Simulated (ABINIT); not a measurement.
## ABINIT run on Te2Mo (P6_3/mmc, 6 atoms in the cell): self-consistent single point

Method: PBE, norm-conserving pseudopotentials (PseudoDojo nc-sr-05 PBE standard) (plane waves; ABINIT).

The input file:

```
# Te2Mo, PseudoDojo nc-sr-05 PBE standard
pp_dirpath "./"
pseudos "Te.upf, Mo.upf"
acell 3*1.0
rprim
         6.6161417932    0.0000002363    0.0000000000
        -3.3080711013    5.7297467498    0.0000000000
         0.0000000000    0.0000000000   27.1792788950
natom 6
ntypat 2
znucl 52 42
typat 1 1 1 1 2 2
xred
         0.3333333333    0.6666666667    0.6278200000
         0.6666666667    0.3333333333    0.3721800000
         0.6666666667    0.3333333333    0.1278200000
         0.3333333333    0.6666666667    0.8721800000
         0.3333333333    0.6666666667    0.2500000000
         0.6666666667    0.3333333333    0.7500000000
ecut 41 Ha
occopt 1
nband 48
kptopt 1
ngkpt 6 6 2
nshiftk 1
shiftk 0 0 0
nstep 80
tolvrs 1.0e-10
diemac 12
prtwf 0
prtden 0
```

Log, with long lists cut:

```
 Symmetries : space group P6_3/m m c (#194); Bravais hP (primitive hexag.)

 -outvars: echo values of preprocessed input variables --------
            acell      1.0000000000E+00  1.0000000000E+00  1.0000000000E+00 Bohr
           diemac      1.20000000E+01
             ecut      4.10000000E+01 Hartree
              ixc     -101130
         kptrlatt        6    0    0      0    6    0      0    0    2
          kptrlen      3.96968508E+01
            natom           6
            nband          48
            ngfft          40      40     160
             nkpt          14
            nstep          80
             nsym          24
           ntypat           2
            rprim      6.6161417932E+00  2.3630000000E-07  0.0000000000E+00
                      -3.3080711013E+00  5.7297467498E+00  0.0000000000E+00
                       0.0000000000E+00  0.0000000000E+00  2.7179278895E+01
          spgroup         194
           tolvrs      1.00000000E-10
            typat      1  1  1  1  2  2
             xred      3.3333333333E-01  6.6666666667E-01  6.2782000000E-01
                       6.6666666667E-01  3.3333333333E-01  3.7218000000E-01
                       6.6666666667E-01  3.3333333333E-01  1.2782000000E-01
                       3.3333333333E-01  6.6666666667E-01  8.7218000000E-01
                       3.3333333333E-01  6.6666666667E-01  2.5000000000E-01
                       6.6666666667E-01  3.3333333333E-01  7.5000000000E-01
            znucl       52.00000   42.00000

== DATASET  1 ==================================================================

 Real(R)+Recip(G) space primitive vectors, cartesian coordinates (Bohr,Bohr^-1):
 R(1)=  6.6161418  0.0000002  0.0000000  G(1)=  0.1511455  0.0872639  0.0000000
 R(2)= -3.3080711  5.7297467  0.0000000  G(2)= -0.0000000  0.1745278  0.0000000
 R(3)=  0.0000000  0.0000000 27.1792789  G(3)=  0.0000000  0.0000000  0.0367927
 Unit cell volume ucvol=  1.0303343E+03 bohr^3
 Angles (23,13,12)=  9.00000000E+01  9.00000000E+01  1.20000000E+02 degrees

 getcut: wavevector=  0.0000  0.0000  0.0000  ngfft=  40  40 160
         ecut(hartree)=     41.000   => boxcut(ratio)=   2.04233

12 -101130 3 -1 1294                          pspcod,pspxc,lmax,lloc,mmax
     nproj     3     2     2     2

12 -101130 2 -1 1640                          pspcod,pspxc,lmax,lloc,mmax
     nproj     2     2     2     0

   1.64639571E+04                                ecore*ucvol(ha*bohr**3)

_setup2: Arith. and geom. avg. npw (full set) are   12918.931   12918.892

--- !BeginCycle
solver: {iscf: 7, nstep: 80, nline: 4, wfoptalg: 0, }
tolerances: {tolvrs: 1.00E-10, }
...

     iter   Etot(hartree)      deltaE(h)  residm     vres2
 ETOT  1  -556.57874411835    -5.566E+02 1.106E+00 7.765E+03
 ETOT  2  -553.32091313951     3.258E+00 4.365E-02 1.066E+05
 ETOT  3  -559.30176602606    -5.981E+00 1.284E-02 7.870E+03
 ETOT  4  -559.53412373620    -2.324E-01 1.202E-02 4.237E+03
 ETOT  5  -559.73979493475    -2.057E-01 1.168E-02 6.306E+01
 ETOT  6  -559.74213878168    -2.344E-03 2.093E-03 1.565E+02
   [... 19 lines left out ...]
 ETOT 26  -559.75096994210    -1.967E-11 1.207E-04 1.317E-09
 ETOT 27  -559.75096994211    -5.684E-12 2.758E-04 6.823E-10
 ETOT 28  -559.75096994212    -8.072E-12 7.948E-05 7.872E-10
 ETOT 29  -559.75096994208     3.763E-11 1.879E-04 3.386E-10
 ETOT 30  -559.75096994209    -1.342E-11 6.593E-05 5.231E-11

 At SCF step   30       vres2   =  5.23E-11 < tolvrs=  1.00E-10 =>converged.

 Cartesian components of stress tensor (hartree/bohr^3)
  sigma(1 1)= -1.85741614E-04  sigma(3 2)=  0.00000000E+00
  sigma(2 2)= -1.85741614E-04  sigma(3 1)=  0.00000000E+00
  sigma(3 3)= -2.81101836E-04  sigma(2 1)=  1.55636407E-13

 ----iterations are completed or convergence reached----

 reduced coordinates (array xred) for    6 atoms
       0.333333333333      0.666666666667      0.627820000000
       0.666666666667      0.333333333333      0.372180000000
       0.666666666667      0.333333333333      0.127820000000
       0.333333333333      0.666666666667      0.872180000000
       0.333333333333      0.666666666667      0.250000000000
       0.666666666667      0.333333333333      0.750000000000
 cartesian forces (eV/Angstrom) at end:
    1      0.00000000000000    -0.00000000000000    -1.03165160929445
    2     -0.00000000000000    -0.00000000000000     1.03165160929444
    3      0.00000000000000    -0.00000000000000    -1.03165160929444
    4     -0.00000000000000    -0.00000000000000     1.03165160929444
    5     -0.00000000000000     0.00000000000000     0.00000000000000
    6     -0.00000000000000    -0.00000000000000     0.00000000000000
 frms,max,avg= 4.8632523E-01 1.0316516E+00   0.000E+00  0.000E+00  0.000E+00 e/A
 length scales=  1.000000000000  1.000000000000  1.000000000000 bohr
              =  0.529177208590  0.529177208590  0.529177208590 angstroms
 Fermi (or HOMO) energy (hartree) =   0.28058   Average Vxc (hartree)=  -0.39741
 Eigenvalues (hartree) for nkpt=  14  k points:
 kpt#   1, nband= 48, wtk=  0.01389, kpt=  0.0000  0.0000  0.0000 (reduced coord)
  -1.95109   -1.95109   -1.06777   -1.06777   -1.06777   -1.06777   -1.06718   -1.06718
  -1.06718   -1.06718   -1.06527   -1.06527   -1.06525   -1.06525   -1.06478   -1.06478
  -1.06476   -1.06476   -1.06454   -1.06451   -1.06408   -1.06406   -1.00252   -1.00252
  -0.99658   -0.99658   -0.99658   -0.99658   -0.19899   -0.19252   -0.16137   -0.15037
   0.06967    0.10332    0.17937    0.20936    0.20936    0.20965    0.20965    0.24073
   0.24073    0.24140    0.24140    0.24640    0.26024    0.28058    0.39509    0.39747
 prteigrs : prtvol=0 or 1, do not print more k-points.

--- !EnergyTerms
comment             : Components of total free energy in Hartree
kinetic             :  2.72971839323345E+02
hartree             :  1.53161520140491E+02
xc                  : -1.19091636115524E+02
Ewald energy        : -3.27075982653846E+02
psp_core            :  1.59792376112139E+01
local_psp           : -4.54827238746035E+02
non_local_psp       : -1.00868709501736E+02
total_energy        : -5.59750969942091E+02
total_energy_eV     : -1.52315985091016E+04
band_energy         : -5.83310244438578E+01
...

-Cartesian components of stress tensor (GPa)         [Pressure=  6.3999E+00 GPa]
- sigma(1 1)= -5.46470604E+00  sigma(3 2)=  0.00000000E+00
- sigma(2 2)= -5.46470604E+00  sigma(3 1)=  0.00000000E+00
- sigma(3 3)= -8.27030016E+00  sigma(2 1)=  4.57898042E-09

 Calculation completed.
```

The run converged in 30 iterations.

The starting cell comes from a database of computed structures (which also holds hypothetical and non-ambient phases and stackings), without a prior relaxation at this level. Its lattice was rescaled by a random factor within 2.5 % of one. With a pressure of about 6 GPa the cell is away from its equilibrium volume at this level. Forces in this geometry exceed 1 eV/Å.

Cost on one core of a shared machine: roughly 20 min.
